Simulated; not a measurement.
Consider HfSiO₄ (space group I4_1/amd, No. 141; a = 6.645 Å, c = 6.014 Å). Axes: x, y, z lie along a, b, c of the conventional cell.

Computed with PBE (PAW, without spin-orbit coupling).

Before the change:

- Shortest interatomic distance: 1.638 Å

Modification: the symmetric strain tensor [-0.0130 0.0092 0.0100; 0.0092 -0.0002 -0.0097; 0.0100 -0.0097 -0.0100]; the atoms relax in the strained cell.

### Question
How does this affect the energy relative to the base, stress, shortest interatomic distance and largest internal atomic displacement?

### Answer
The energy rises by 9.0 meV/atom; the stress (xx, yy, zz, yz, xz, xy; compression positive) amounts to (7.18, 2.52, 6.85, 2.11, -2.24, -0.93) GPa; the shortest interatomic distance drops by 0.014 Å to 1.624 Å; the largest internal atomic displacement is 0.021 Å.

No phonon test of stability was made.
